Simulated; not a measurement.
Data:

End structure of the (100) surface of LaB6 in its 1x1 cell (cut with top plane 4 B, bottom plane 4 B), outermost plane spacing 1.25 Å in the ideal cut (one of several cuts of this face), with 4 B a cell over the bulk's ratio:

```xyz
25
Lattice="4.1551 0.0000 0.0000 0.0000 4.1551 0.0000 0.0000 0.0000 28.5000" Properties=species:S:1:pos:R:3 pbc="T T T"
B      0.8229     2.0775     8.0571
B      2.0775     0.8229     8.0571
B      2.0775     3.3322     8.0571
B      3.3322     2.0775     8.0571
B      2.0775     2.0775     9.2650
La     0.0000     0.0000     9.7740
B      2.0775     2.0775    10.9328
B      0.8328     2.0775    12.1713
B      2.0775     0.8328    12.1713
B      2.0775     3.3223    12.1713
B      3.3223     2.0775    12.1713
B      2.0775     2.0775    13.4153
La     0.0000     0.0000    14.2500
B      2.0775     2.0775    15.0847
B      0.8328     2.0775    16.3287
B      2.0775     0.8328    16.3287
B      2.0775     3.3223    16.3287
B      3.3223     2.0775    16.3287
B      2.0775     2.0775    17.5672
La     0.0000     0.0000    18.7260
B      2.0775     2.0775    19.2351
B      0.8229     2.0775    20.4429
B      2.0775     0.8229    20.4429
B      2.0775     3.3322    20.4429
B      3.3322     2.0775    20.4429
```

Slab: 25 atoms, B22La3, 12.5 Å thick at the start; k 9x9x1, smearing 0.1 eV, dipole-corrected; all atoms relaxed; symmetry of the start imposed; no spin, no spin-orbit, no U.

Task: Predict the work function of the top face from PBE.

Result: 5.64 eV
